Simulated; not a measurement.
**KTaO3: carrier doping**

Consider KTaO3 in the cubic perovskite structure (space group Pm-3m, No. 221; a = 4.023 Å).

Carriers are added at fixed cell with a uniform background; the Fermi–Dirac width is that of 300 K.

Method: PBE (PAW; 420 eV plane waves; without spin polarisation or spin-orbit coupling), earlier PAW set.

Notes on the quantities. Fermi level from band edge: Fermi level relative to the doped band's edge (positive inside the band; rounded to 0.05 eV). The 12×12×12 k-mesh is coarse for the dispersive conduction band at this small width, so the uneven steps between the electron-doped rows are mesh noise; only the overall rise is meaningful.

```
case                      gap between the host's bands  Fermi level from band edge
------------------------  ----------------------------  --------------------------
undoped                                        2.17 eV                           –
electrons 2.0×10^21 cm⁻³                       2.28 eV                    +0.30 eV
electrons 5.0×10^21 cm⁻³                       2.45 eV                    +0.50 eV
electrons 7.0×10^21 cm⁻³                       2.55 eV                    +0.80 eV
electrons 1.0×10^22 cm⁻³                       2.69 eV                    +0.90 eV
holes 2.0×10^21 cm⁻³                           2.24 eV                    +0.05 eV
holes 5.0×10^21 cm⁻³                           2.36 eV                    +0.15 eV
holes 7.0×10^21 cm⁻³                           2.43 eV                    +0.20 eV
holes 1.0×10^22 cm⁻³                           2.54 eV                    +0.25 eV
```

Charged cell with a jellium background: band edges are those of the host's band count, energies are not comparable with the neutral cell, and many-body gap narrowing is missing. With Ta present, leaving out spin-orbit coupling can change the band edges. Stability against distortions was not tested.
